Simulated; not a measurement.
# A computed series for C: point defects

The parent structure is a 28-atom supercell of C in the graphite type structure (space group P6_3/mmc, No. 194; a = 2.458 Å, c = 6.563 Å; layered, stacked along the Cartesian z axis) at its relaxed geometry.

One neutral defect a cell, atoms relaxed at fixed cell.

All numbers come from PBEsol-D3(BJ), scalar-relativistic without spin-orbit coupling. The runs are not spin-polarised, so any magnetic moment at a defect, as at the carbon vacancy, is left out.

Base values:

Pressure: 0.0 GPa

Task: The aim is a pressure between 3.6 GPa and 4.2 GPa. Which of these changes reaches it?
A) C interstitial (started 1.75 Å from the nearest host atom)
B) S on a C site
C) C vacancy

Result: A, C interstitial (started 1.75 Å from the nearest host atom). It gives 3.9 GPa; S on a C site gives 7.1 GPa; C vacancy gives -4.7 GPa. Changes not listed may reach it too

The cell is small, so the values are those of an ordered compound at a high defect concentration; dilute-limit values will differ.
